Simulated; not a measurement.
Cell and atoms of amorphous Zr20O39F2: The frame is taken from the quench, at a set temperature of 300 K (mean kinetic temperature of the stretch 341 K), run with the CHGNet potential and a short-range wall. O and F atoms were pushed apart under 1.9 Å during the dynamics, to hinder bonds among them. The volume is set by the preparation, not predicted. It is a model cell: composition and starting density were chosen by hand, and all elements were melted together. The stretch lasted under a few ps.

```yaml
crystal:
  lattice:
    - [9.22868, 0.00000, 0.00000]
    - [0.00000, 9.22868, 0.00000]
    - [0.00000, 0.00000, 9.22868]
  atoms:
    - { symbol: Zr, position: [0.97408, 0.84208, 0.58937] }
    - { symbol: Zr, position: [0.70609, 0.80944, 0.34101] }
    - { symbol: Zr, position: [0.67855, 0.38818, 0.85177] }
    - { symbol: Zr, position: [0.16247, 0.87614, 0.88272] }
    - { symbol: Zr, position: [0.63067, 0.14281, 0.12656] }
    - { symbol: Zr, position: [0.63613, 0.67953, 0.64719] }
    - { symbol: Zr, position: [0.22262, 0.08799, 0.24130] }
    - { symbol: Zr, position: [0.00081, 0.21764, 0.75326] }
    - { symbol: Zr, position: [0.42854, 0.61282, 0.09392] }
    - { symbol: Zr, position: [0.95318, 0.33117, 0.10163] }
    - { symbol: Zr, position: [0.28030, 0.09566, 0.58968] }
    - { symbol: Zr, position: [0.87014, 0.15595, 0.40863] }
    - { symbol: Zr, position: [0.12737, 0.43539, 0.43216] }
    - { symbol: Zr, position: [0.06955, 0.73819, 0.21713] }
    - { symbol: Zr, position: [0.32987, 0.75771, 0.47103] }
    - { symbol: Zr, position: [0.23280, 0.55131, 0.77804] }
    - { symbol: Zr, position: [0.63305, 0.03200, 0.72597] }
    - { symbol: Zr, position: [0.32556, 0.24487, 0.92413] }
    - { symbol: Zr, position: [0.50780, 0.36287, 0.45733] }
    - { symbol: Zr, position: [0.76614, 0.78870, 0.96960] }
    - { symbol: O, position: [0.67571, 0.99896, 0.96773] }
    - { symbol: O, position: [0.18121, 0.92080, 0.11026] }
    - { symbol: O, position: [0.78044, 0.20318, 0.71566] }
    - { symbol: O, position: [0.29811, 0.05039, 0.82208] }
    - { symbol: O, position: [0.38309, 0.17292, 0.12535] }
    - { symbol: O, position: [0.77708, 0.83749, 0.74821] }
    - { symbol: O, position: [0.84422, 0.13945, 0.18017] }
    - { symbol: O, position: [0.99699, 0.98497, 0.79822] }
    - { symbol: O, position: [0.61604, 0.45680, 0.63548] }
    - { symbol: O, position: [0.54535, 0.69129, 0.43139] }
    - { symbol: O, position: [0.30463, 0.52977, 0.57214] }
    - { symbol: O, position: [0.30024, 0.27415, 0.42189] }
    - { symbol: O, position: [0.04949, 0.08989, 0.55514] }
    - { symbol: O, position: [0.11181, 0.19704, 0.99519] }
    - { symbol: O, position: [0.21840, 0.86737, 0.63890] }
    - { symbol: O, position: [0.05569, 0.68063, 0.74857] }
    - { symbol: O, position: [0.67807, 0.61437, 0.87423] }
    - { symbol: O, position: [0.97662, 0.36032, 0.55035] }
    - { symbol: O, position: [0.81642, 0.69172, 0.50880] }
    - { symbol: O, position: [0.91329, 0.39425, 0.87813] }
    - { symbol: O, position: [0.95599, 0.89074, 0.34400] }
    - { symbol: O, position: [0.06520, 0.24546, 0.29707] }
    - { symbol: O, position: [0.60650, 0.73922, 0.13303] }
    - { symbol: O, position: [0.54330, 0.20879, 0.87760] }
    - { symbol: O, position: [0.72287, 0.35125, 0.07585] }
    - { symbol: O, position: [0.20883, 0.31282, 0.72192] }
    - { symbol: O, position: [0.49399, 0.16770, 0.59587] }
    - { symbol: O, position: [0.49516, 0.86536, 0.65795] }
    - { symbol: O, position: [0.47349, 0.46601, 0.25260] }
    - { symbol: O, position: [0.28917, 0.70358, 0.23627] }
    - { symbol: O, position: [0.69757, 0.26875, 0.38943] }
    - { symbol: O, position: [0.04814, 0.51029, 0.22052] }
    - { symbol: O, position: [0.77121, 0.98067, 0.51790] }
    - { symbol: O, position: [0.97804, 0.75889, 0.00447] }
    - { symbol: O, position: [0.43468, 0.46417, 0.90372] }
    - { symbol: O, position: [0.10741, 0.67653, 0.45158] }
    - { symbol: O, position: [0.31907, 0.97049, 0.39335] }
    - { symbol: O, position: [0.31043, 0.71436, 0.91597] }
    - { symbol: O, position: [0.60806, 0.99733, 0.29014] }
    - { symbol: F, position: [0.17159, 0.46285, 0.97894] }
    - { symbol: F, position: [0.83118, 0.66735, 0.20562] }
```

The numbers are results of PBE, scalar-relativistic without spin-orbit coupling (plane waves to 420 eV, PAW), not measurements. Sampling: the zone centre alone; Fermi-Dirac width 0.02 eV; no spin polarisation.

**Question.** What static pressure (without the ions' kinetic part) does the frame have on this sampling and cutoff?

**Answer.** -3.26 GPa

**Question.** Which atoms bear the largest forces, and how large is the r.m.s. force component?

**Answer.** O51 (2.26 eV/Å along [-0.80, 0.60, -0.05]), Zr9 (2.09 eV/Å along [0.87, -0.36, 0.34]), Zr6 (2.06 eV/Å along [0.93, 0.35, 0.07]), Zr7 (1.73 eV/Å along [-0.23, 0.58, -0.79]), Zr8 (1.64 eV/Å along [-0.91, -0.12, 0.41]), O31 (1.60 eV/Å along [0.72, 0.59, -0.37]), O43 (1.60 eV/Å along [-0.82, 0.19, -0.54]), Zr11 (1.59 eV/Å along [0.80, -0.43, 0.43]). The r.m.s. component is 0.67 eV/Å.
